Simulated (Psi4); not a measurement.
Psi4 1.11, PBE0/def2-svp, scf_type pk: Si(Me)2(NHMe)(OMe) (CN[Si](C)(C)OC), 20 atoms. The geometry is a generated start, not checked to be a minimum at this level.

```yaml
task: energy
method: pbe0
basis: def2-svp
memory: 7 GB
e_convergence: 1e-08
d_convergence: 1e-07
guess: auto, which took SAD (default)
diis_max_vecs: 10 (default)
scf_initial_accelerator: adiis (default)
dft_radial_points: 75 (default)
dft_spherical_points: 302 (default)
basis_functions: 167
grid_points: 423656
```

```xyz
20

C     -2.2608    -0.8082    -1.1089
N     -1.6139     0.3411    -0.5190
Si    -0.0409     0.3089     0.1848
C      0.5233     2.1090     0.4268
C      0.1086    -0.6144     1.8579
O      0.7971    -0.4760    -0.9790
C      2.1516    -0.8123    -0.9882
H     -1.5048    -1.3982    -1.6167
H     -2.7590    -1.4402    -0.3636
H     -3.0044    -0.4823    -1.8378
H     -2.2798     0.9747    -0.1060
H     -0.1281     2.6478     1.1057
H      1.5277     2.1498     0.8417
H      0.5346     2.6462    -0.5156
H      1.1268    -0.6075     2.2395
H     -0.1942    -1.6537     1.7613
H     -0.5206    -0.1631     2.6203
H      2.4066    -1.4426    -0.1320
H      2.3534    -1.3622    -1.9085
H      2.7768     0.0833    -0.9627
```

The reference run uses exact four-centre integrals (scf_type = pk). Each setting ran once; only counts and results are compared.

Settings tried, all else as in the reference:
- scf_type = cd, cholesky_tolerance = 0.001
- scf_type = cd, cholesky_tolerance = 1e-06
- scf_type = dfdirj+cosx, cosx_radial_points_final = 25, cosx_spherical_points_final = 50
- scf_type = cd, cholesky_tolerance = 0.0001 (default)
- scf_type = mem_df
- scf_type = dfdirj+snlink
- scf_type = dfdirj+link
- scf_type = dfdirj+cosx, cosx_radial_points_final = 50, cosx_spherical_points_final = 194
- scf_type = dfdirj+cosx, cosx_radial_points_final = 75, cosx_spherical_points_final = 302
- scf_type = dfdirj+cosx
- scf_type = cd, cholesky_tolerance = 1e-05
- scf_type = cd, cholesky_tolerance = 0.01

**Question.** Sort the settings: which keep to the reference within 0.10 meV/atom in energy, and which don't?

**Answer.** Within it: scf_type = cd, cholesky_tolerance = 1e-06. At the edge (between 0.75 and 1.33 times the tolerance): scf_type = mem_df. Outside: scf_type = cd, cholesky_tolerance = 1e-05; scf_type = dfdirj+cosx; scf_type = dfdirj+cosx, cosx_radial_points_final = 75, cosx_spherical_points_final = 302; scf_type = dfdirj+link; scf_type = dfdirj+cosx, cosx_radial_points_final = 50, cosx_spherical_points_final = 194; scf_type = dfdirj+snlink; scf_type = cd, cholesky_tolerance = 0.0001 (default); scf_type = dfdirj+cosx, cosx_radial_points_final = 25, cosx_spherical_points_final = 50; scf_type = cd, cholesky_tolerance = 0.001; scf_type = cd, cholesky_tolerance = 0.01.

```json
[
 {"setting": "scf_type = cd, cholesky_tolerance = 1e-06", "energy against the reference": "−0.0089 meV/atom"},
 {"setting": "scf_type = mem_df", "energy against the reference": "−0.11 meV/atom"},
 {"setting": "scf_type = cd, cholesky_tolerance = 1e-05", "energy against the reference": "−0.15 meV/atom"},
 {"setting": "scf_type = dfdirj+cosx", "energy against the reference": "−0.19 meV/atom"},
 {"setting": "scf_type = dfdirj+cosx, cosx_radial_points_final = 75, cosx_spherical_points_final = 302", "energy against the reference": "−0.21 meV/atom"},
 {"setting": "scf_type = dfdirj+link", "energy against the reference": "−0.22 meV/atom"},
 {"setting": "scf_type = dfdirj+cosx, cosx_radial_points_final = 50, cosx_spherical_points_final = 194", "energy against the reference": "−0.23 meV/atom"},
 {"setting": "scf_type = dfdirj+snlink", "energy against the reference": "−0.23 meV/atom"},
 {"setting": "scf_type = cd, cholesky_tolerance = 0.0001 (default)", "energy against the reference": "−1.1 meV/atom"},
 {"setting": "scf_type = dfdirj+cosx, cosx_radial_points_final = 25, cosx_spherical_points_final = 50", "energy against the reference": "+2.6 meV/atom"},
 {"setting": "scf_type = cd, cholesky_tolerance = 0.001", "energy against the reference": "−4.3 meV/atom"},
 {"setting": "scf_type = cd, cholesky_tolerance = 0.01", "energy against the reference": "+9.1 meV/atom"}
]
```

Total energies are compared; such shifts often cancel in part in energy differences. The DFDIRJ builders fit J, which adds its shift to that of exchange. Psi4 runs the final COSX grid once, on the density of the start grid. Also tried and not ranked: scf_type = direct (same energy as a listed run). The tolerance is a choice made for this comparison.
